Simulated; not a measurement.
**The (113) surface of silicon, 1 pair of surface atoms bonded, Cl on a paired Si at depth 0.0 Å, H on the other 3 dangling bonds (bottom of the slab: built like the top, H on every dangling bond, free)**

All values below come from PBE (plane waves to 420 eV, PAW).

Set-up: 44 atoms, 16.9 Å thick at the start with caps and adatoms; mesh 4x5x1; 0.025 eV smearing; dipole correction on; 4 atoms held, the rest relaxed; no symmetry held; no spin, no spin-orbit, no U. In PBE it is, or lies within 0.01 eV a 1x1 cell of, the lowest of the 2 structures of its composition computed so far; subsurface sites and larger cells were not tried.

```
Item                                                                     Result
-----------------------------------------------  ------------------------------
gap of the slab on its k-mesh                                           1.00 eV
highest filled level below the top vacuum level                         5.26 eV
energy released by relaxation                                           1.00 eV
cost                                             around 12 core-minutes (rough)
```
